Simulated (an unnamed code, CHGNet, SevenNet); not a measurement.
**NaNbO₃ (P4/mbm, No. 127, 10 atoms in the cell; start mp-4419; a measured phase of this formula has another space group): properties by level of theory**

```
level (code)         lattice parameter a (Å)  lattice parameter c (Å)
-------------------  -----------------------  -----------------------
CHGNet 0.3.0                           5.577                    4.018
SevenNet-0                             5.570                    4.017
SevenNet-l3i5                          5.571                    4.017
LDA (unnamed code)                           5.407                    3.928
PBE (unnamed code)                           5.539                    3.985
PBE-D3(BJ) (unnamed code)                    5.485                    3.968
```

Caveats: the relaxation could not lower the start's symmetry, so the cell can be a saddle point above a distorted one (all levels, each of which keeps P4/mbm). The unnamed code's density-functional and Hartree–Fock values are scalar-relativistic unless marked +SOC, with PAW data made under PBE.

The computed numbers hold no vibrational or temperature effects.

A start named mp-… is a Materials Project structure, which need not be a measured phase.

The unnamed code is an electronic-structure program.
